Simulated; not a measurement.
## Response to strain in YN

Consider YN in the rock salt structure (space group Fm-3m, No. 225).

```xyz
2
Lattice="0.0000 2.4281 2.4281 2.4281 0.0000 2.4281 2.4281 2.4281 0.0000" Properties=species:S:1:pos:R:3 pbc="T T T"
N      0.0000     0.0000     0.0000
Y      2.4281     2.4281     2.4281
```

Cartesian axes are those of the cell as printed.

Strains are applied to the cell and any free atomic positions relax; under biaxial strain the out-of-plane vector relaxes too.

All numbers come from PBEsol, no spin-orbit coupling.

Notes on the quantities. energy relative to the base: free energy F; pressure: mean of the normal stresses, compression positive.

| case | energy relative to the base | pressure | volume per atom |
|---|---|---|---|
| base | 0 meV/atom | 0.0 GPa | 14.31 Å³ |
| biaxial strain −3.07 %, plane normal [001], relaxed out of plane | +37 meV/atom | ? | 13.66 Å³ |
| biaxial strain −1.87 %, plane normal [001], relaxed out of plane | +13 meV/atom | 5.5 GPa | 13.91 Å³ |
| biaxial strain −0.18 %, plane normal [001], relaxed out of plane | +0.1 meV/atom | 0.48 GPa | ? |
| tensor shear ε_xy = −1.65 % | +6.1 meV/atom | 0.0 GPa | 14.31 Å³ |

**Question.** Complete the table.

**Answer.** 
- biaxial strain −3.07 %, plane normal [001], relaxed out of plane, pressure: 9.8 GPa
- biaxial strain −0.18 %, plane normal [001], relaxed out of plane, volume per atom: 14.28 Å³

A case with no gap was solved on a k-mesh chosen for an insulator, which is coarse for it. Whether these cells are dynamically stable was not tested. All final runs are without spin polarisation.
